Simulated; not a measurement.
Base system: MoTe2 (space group P6_3/mmc, No. 194; layered, stacked along the Cartesian z axis).

```xyz
6
Lattice="3.4966 0.0000 0.0000 -1.7483 3.0282 0.0000 0.0000 0.0000 13.6959" Properties=species:S:1:pos:R:3 pbc="T T T"
Te     1.7483     1.0094     5.2411
Te     0.0000     2.0188    12.0891
Te     0.0000     2.0188     8.4548
Te     1.7483     1.0094     1.6068
Mo     1.7483     1.0094    10.2720
Mo     0.0000     2.0188     3.4240
```

Cartesian axes are those of the cell as printed.

Computed with PBE-D3(BJ), without spin-orbit coupling.

Strains are applied to the cell and any free atomic positions relax; under biaxial strain the out-of-plane vector relaxes too.

One change was made to it. Results:

```json
[
 {"quantity": "band gap", "base": "0.60 eV", "after": "0.63 eV"},
 {"quantity": "shortest interatomic distance", "base": "271.6 pm", "after": "271.3 pm"}
]
```

Which of these changes matches the shifts?
A. biaxial strain −2.40 %, plane normal [001], relaxed out of plane
B. biaxial strain −0.60 %, plane normal [001], relaxed out of plane
C. biaxial strain −3.00 %, plane normal [001], relaxed out of plane

B, biaxial strain −0.60 %, plane normal [001], relaxed out of plane. For comparison, the band gap in the other runs: biaxial strain −2.40 %, plane normal [001], relaxed out of plane gives 0.53 eV; biaxial strain −3.00 %, plane normal [001], relaxed out of plane gives 0.44 eV.

Spin-orbit coupling, missing from the scalar runs, can matter with Te. Stability against distortions was not tested. The D3 term's C6 switches between coordination references near this geometry, which can add small steps to energies.
